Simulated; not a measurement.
Ag, response to strain

Start from Ag in the fcc (Cu type) structure (space group Fm-3m, No. 225; a = 4.104 Å; relaxed with 0.1 eV smearing). Axes: x, y, z lie along the cube axes.

Strains are applied to the cell and any free atomic positions relax; under biaxial strain the out-of-plane vector relaxes too.

Method: r2SCAN (PAW; 500 eV plane waves; without spin-orbit coupling).

Candidates:
(a) biaxial strain +2.08 %, plane normal [111], relaxed out of plane
(b) biaxial strain +0.83 %, plane normal [111], relaxed out of plane
(c) biaxial strain +0.42 %, plane normal [111], relaxed out of plane

### Question
Order them by out-of-plane strain, lowest first.

### Answer
(a) biaxial strain +2.08 %, plane normal [111], relaxed out of plane (-1.86 %), (b) biaxial strain +0.83 %, plane normal [111], relaxed out of plane (-0.73 %), (c) biaxial strain +0.42 %, plane normal [111], relaxed out of plane (-0.37 %)

Stability against distortions was not tested.
